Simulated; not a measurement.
Base system: Te (space group P3_121, No. 152; a = 4.6241 Å, c = 5.9034 Å; made of chains).

Level of theory: r2SCAN, no spin-orbit coupling.

Base values:

| Property | Value |
|---|---|
| Lattice parameter a | 4.624 Å |
| Gap character | indirect, k = (1/4, 3/8, -1/2) in the run's primitive reciprocal basis → H |
| Band gap | 0.55 eV |
| Electron mass | 0.089 mₑ along c, 0.11 mₑ across (at H) |

Perturbation: cell and atoms relaxed at a pressure of 1.5 GPa.

Question: Predict the new lattice parameter a, gap character, band gap and electron mass.

Answer: The lattice parameter a decreases by 0.203 Å to 4.421 Å; the gap character goes from indirect, k = (1/4, 3/8, -1/2) in the run's primitive reciprocal basis → H to very slightly indirect, with the valence band maximum on the line L–H near H and the conduction band minimum at H (gap 0.302 eV, direct gap at H 0.305 eV); the band gap falls by 0.244 eV (0.55 eV → 0.30 eV); the electron mass changes from 0.089 mₑ along c, 0.11 mₑ across (at H) to 0.067 mₑ along c, 0.053 mₑ across (at H).

With Te present, leaving out spin-orbit coupling can change the band edges. Load acts through the strain it causes; cell and atoms are relaxed under it. Masses are band curvatures over ±0.01 Å⁻¹ around the edge. Whether these cells are dynamically stable was not tested. No dispersion term is included, though the crystal is made of layers, chains or molecules, so its spacings can come out too wide.
